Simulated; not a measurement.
RuSi: response to strain

Consider RuSi (space group P2_13, No. 198; a = 4.7359 Å). Axes: x, y, z lie along the cube axes.

Strains are applied to the cell and any free atomic positions relax; under biaxial strain the out-of-plane vector relaxes too; under stress the whole cell relaxes.

Computed with an electronic-structure code, PBE, PAW, cutoff 420 eV, no spin-orbit coupling.

```csv
change,gap character,volume per atom,band gap,space group,smallest direct gap
base,–,13.28 Å³,0.23 eV,P2_13 (No. 198),0.34 eV
"biaxial strain −0.33 %, plane normal [001], relaxed out of plane","indirect, Γ–Z (40 % along) → k = (0.200, 0.300, 0) in the run's primitive reciprocal basis",13.24 Å³,0.21 eV,P2_12_12_1 (No. 19),0.33 eV
"biaxial strain −4.80 %, plane normal [111], relaxed out of plane","indirect, Γ–T (30 % along) → k = (0.100, 0.200, -0.200) in the run's primitive reciprocal basis",12.48 Å³,0.06 eV,R3 (No. 146),0.17 eV
"uniaxial stress, 8 GPa compression along x",–,13.15 Å³,zero,P2_12_12_1 (No. 19),–
tensor shear ε_xy = +0.56 %,"indirect, B–Γ (60 % along) → Γ–A (50 % along)",13.28 Å³,0.22 eV,P2_1 (No. 4),0.33 eV
"uniaxial stress, 1 GPa compression along x","indirect, k = (0, 0, 0.200) in the run's primitive reciprocal basis → k = (0.300, 0, 0.200) in the run's primitive reciprocal basis",13.26 Å³,0.21 eV,P2_12_12_1 (No. 19),0.34 eV
```

Beyond what the load breaks, stability against distortions was not tested. The final runs are not spin-polarised. The zero or small gap of RuSi can change with the level of theory. k-point labels follow each cell's own Brillouin zone.
